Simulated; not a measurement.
**A computed series for Sr: response to strain**

Base system: Sr in the fcc (Cu type) structure (space group Fm-3m, No. 225).

```xyz
1
Lattice="0.0000 2.9613 2.9613 2.9613 0.0000 2.9613 2.9613 2.9613 0.0000" Properties=species:S:1:pos:R:3 pbc="T T T"
Sr     0.0000     0.0000     0.0000
```

Cartesian axes are those of the cell as printed.

Strains are applied to the cell and any free atomic positions relax; under biaxial strain the out-of-plane vector relaxes too; under stress the whole cell relaxes.

Levels (PAW): PBEsol (420 eV, no spin-orbit coupling); r2SCAN (500 eV, scalar-relativistic without spin-orbit coupling).

Pressures by level, all at the geometries relaxed with PBEsol:

```json
[
 {"case": "base", "PBEsol": "0.0 GPa", "r2SCAN": "1.2 GPa"},
 {"case": "biaxial strain −1.14 %, plane normal [001], relaxed out of plane", "PBEsol": "0.1 GPa", "r2SCAN": "1.3 GPa"},
 {"case": "biaxial strain +2.16 %, plane normal [110], relaxed out of plane", "PBEsol": "-0.4 GPa", "r2SCAN": "0.7 GPa"},
 {"case": "biaxial strain +0.88 %, plane normal [111], relaxed out of plane", "PBEsol": "-0.2 GPa", "r2SCAN": "1.0 GPa"},
 {"case": "uniaxial stress, 1 GPa tension along x", "PBEsol": "-0.3 GPa", "r2SCAN": "0.7 GPa"},
 {"case": "uniaxial stress, 0.5 GPa tension along x", "PBEsol": "-0.2 GPa", "r2SCAN": "1.0 GPa"}
]
```

A biaxial case was relaxed in a doubled cell and then solved in the primitive one. Single points use the geometry relaxed with PBEsol. Their cutoffs differ, which shifts pressures a little. Beyond what the load breaks, stability against distortions was not tested.
